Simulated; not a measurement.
```
CELL_PARAMETERS angstrom
      2.98359     0.00000     0.00000
     -1.49179     2.58386     0.00000
      0.00000     0.00000    24.59533
ATOMIC_POSITIONS crystal
  Nb 0.00000 0.00000 0.00075
  Nb 0.33333 0.66667 0.10116
  Nb 0.66667 0.33333 0.20091
  Nb 0.00000 0.00000 0.30065
  Nb 0.33333 0.66667 0.40000
  Nb 0.66667 0.33333 0.49935
  Nb 0.00000 0.00000 0.59909
  Nb 0.33333 0.66667 0.69884
  Nb 0.66667 0.33333 0.79925
  Nb 0.33333 0.66667 0.90000
```

The numbers are results of PBE (plane waves to 420 eV, PAW), not measurements. Spin–orbit coupling is left out; the runs are not spin-polarised. Its k-point mesh 27×27×5, Fermi–Dirac width 0.1 eV.

**Question.** This stack holds a planar fault. Which, and at what energy?

**Answer.** 1 × extrinsic fault in 3C of Nb (in a parent form that need not be the stable one), layers hccccccchc; about 25 mJ/m² each.
